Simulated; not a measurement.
# LaOF under a change: electrons 3.0×10^21 cm⁻³

The reference is LaOF (space group R-3m, No. 166; a = 4.013 Å, c = 20.068 Å (hexagonal axes)).

Now apply this change: 0.280 electrons added to each cell, a density of 3.0×10^21 cm⁻³, with a uniform compensating background at fixed cell and a 300 K Fermi–Dirac width.

All numbers come from PBEsol/PAW, no SOC. k-mesh 14×14×14 (Γ-centred); smearing 0.0259 eV (Fermi–Dirac).

The gap between the host's bands drops by 0.15 eV, from 4.22 eV to 4.07 eV and the gap character stays direct at H₀–L (14 % along). The largest internal atomic displacement comes out as 0.038 Å and the Fermi level relative to the doped band's edge (positive inside the band; to 0.05 eV) amounts to +0.20 eV.

Final structure:

```xyz
6
Lattice="2.0066 1.1585 6.6892 -2.0066 1.1585 6.6892 0.0000 -2.3170 6.6892" Properties=species:S:1:pos:R:3 pbc="T T T"
La     0.0000     0.0000    14.8644
La     0.0000     0.0000     5.2033
O      0.0000     0.0000    12.4662
O      0.0000     0.0000     7.6015
F      0.0000     0.0000    17.4501
F      0.0000     0.0000     2.6176
```
Cell charge -0.279906.

Charged cell with a jellium background: band edges are those of the host's band count, energies are not comparable with the neutral cell, and many-body gap narrowing is missing. Stability against distortions was not tested.
